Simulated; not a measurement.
Step 2 of the relaxation of Ca interstitial in bulk hexagonal BN (AA'), charge 0: positions (Å) and forces (eV/Å). Method: PBE-D3(BJ), PAW (plane waves to 420 eV). 2×2×3 Γ-centred k-points, no spin polarisation. The relaxation began from host sites, with small random moves. Other starts of this defect can end lower.

```
65
Lattice="10.0258 0.0000 0.0000 -5.0129 8.6826 0.0000 0.0000 0.0000 6.6210" Properties=species:S:1:pos:R:3:forces:R:3 pbc="T T T"
B      0.0193     1.4911     1.8374   -0.3892    0.3510    0.8848
B      1.2533     0.7422     4.8224    1.9697    0.2589   -0.9088
N      0.0320     1.4507     4.8291   -1.8694    0.4893   -0.6072
N      1.2425     0.7274     1.8114    0.9303    0.2442    0.6452
B     -1.2569     3.6195     1.6897    0.0542    0.5037    0.0105
B     -0.0159     2.9169     4.9128    0.9820   -0.5107   -0.1696
N     -1.2553     3.6178     4.9451   -0.1653    0.3066    0.0840
N      0.0028     2.9254     1.7470   -0.0833   -0.5530   -0.0487
B     -2.4981     5.7887     1.6693    0.0473   -0.3202    0.0626
B     -1.2519     5.0695     4.9612    0.0887   -0.0815   -0.0590
N     -2.5019     5.7824     4.9426   -0.1018    0.7668    0.0212
N     -1.2524     5.0660     1.6550    0.0765   -0.2685   -0.0254
B     -3.7770     7.9432     1.7859    3.1549   -0.2259    0.9043
B     -2.5037     7.2506     4.9094    0.6987   -1.0406   -0.0724
N     -3.7338     7.9635     4.8184   -1.4446   -0.3951   -0.4260
N     -2.4686     7.2166     1.7002   -1.6444    0.8692    0.0719
B      2.5140     1.4367     1.7242   -0.0244    0.7428   -0.1232
B      3.7713     0.7221     4.9319   -0.4684    0.4284   -0.0224
N      2.5071     1.4631     4.8897    0.7300   -0.6072    0.0839
N      3.7657     0.7274     1.6656   -0.2535   -0.2777    0.0253
B      1.2513     3.6251     1.6852    0.4207    0.2848    0.0143
B      2.5171     2.8983     4.9288   -0.2461    0.0892    0.0069
N      1.2547     3.6195     4.9366   -0.1838    0.1453    0.0492
N      2.5098     2.9005     1.6651   -0.2707   -0.6810    0.0953
B     -0.0036     5.7893     1.6553    0.1287   -0.1326   -0.0010
B      1.2565     5.0668     4.9498   -0.1932   -0.1551   -0.0066
N      0.0024     5.7909     4.9576    0.0359   -0.1624    0.0586
N      1.2534     5.0664     1.6532   -0.0834   -0.0228   -0.0723
B     -1.2500     7.9574     1.6678    0.3496   -0.1638    0.0703
B     -0.0038     7.2323     4.9546    0.2666    0.0155   -0.0368
N     -1.2460     7.9558     4.9439   -0.2265    0.2925    0.0362
N      0.0001     7.2299     1.6591    0.0317    0.2721   -0.1172
B      5.0163     1.4439     1.6516    0.1297    0.4297    0.0575
B      6.2628     0.7229     4.9365    0.6021    0.3144   -0.0700
N      5.0188     1.4518     4.9560   -0.1244   -0.2528    0.0317
N      6.2688     0.7242     1.6701    0.3381   -0.2243   -0.0397
B      3.7633     3.6136     1.6498    0.0867    0.1049    0.0510
B      5.0145     2.8911     4.9617    0.1379    0.3006   -0.0438
N      3.7655     3.6201     4.9563   -0.0622    0.0056   -0.0015
N      5.0163     2.8971     1.6535    0.0471   -0.2859   -0.0754
B      2.5050     5.7783     1.6576   -0.2037   -0.0450    0.1385
B      3.7594     5.0647     4.9260    0.1806   -0.5727    0.0156
N      2.5101     5.7835     4.9306    0.0500    0.4336    0.0511
N      3.7600     5.0606     1.6697    0.3214    0.5776    0.0205
B      1.2462     7.9533     1.6646   -0.2137    0.0298    0.0769
B      2.4966     7.2275     4.9075   -0.0753    0.2536   -0.1747
N      1.2514     7.9586     4.9321   -0.0059   -0.2209    0.1151
N      2.4854     7.2226     1.6895    0.0703   -0.0469    0.0481
B      7.5341     1.4347     1.7149   -0.5133    0.7384   -0.0606
B      8.7670     0.7076     4.8085   -0.1346    2.2225   -0.4622
N      7.5346     1.4412     4.9035   -0.9945    0.4807    0.0034
N      8.7949     0.7260     1.7829   -1.0265    0.1596    0.8952
B      6.2704     3.6198     1.6544   -0.1225   -0.2147    0.0680
B      7.5136     2.9008     4.9442    0.2162   -0.7347   -0.0761
N      6.2714     3.6162     4.9627   -0.2583   -0.0386    0.0286
N      7.5238     2.8966     1.6758   -0.0036   -0.6080    0.0076
B      5.0150     5.8056     1.7339    0.1376   -1.6315   -0.2148
B      6.2747     5.0604     4.9323    0.1970   -0.4154    0.0243
N      5.0233     5.7564     4.8862   -0.4441    0.9499   -0.0932
N      6.2678     5.0577     1.6734   -0.1616    0.7496    0.0438
B      3.7149     7.9358     1.7963    0.8870   -0.1889    0.8279
B      5.0073     7.1969     4.7743    0.3401    0.1864   -0.4242
N      3.7477     7.9830     4.8248    0.4904   -2.5856   -0.7008
N      5.0372     7.2312     1.8200   -2.2656   -0.1593    0.7082
Ca    -0.0038     0.0022     0.0351    0.0685   -0.1757   -1.2010
```

The cell's energy here lies 4.21 eV above the relaxed end, reached after 24 steps.
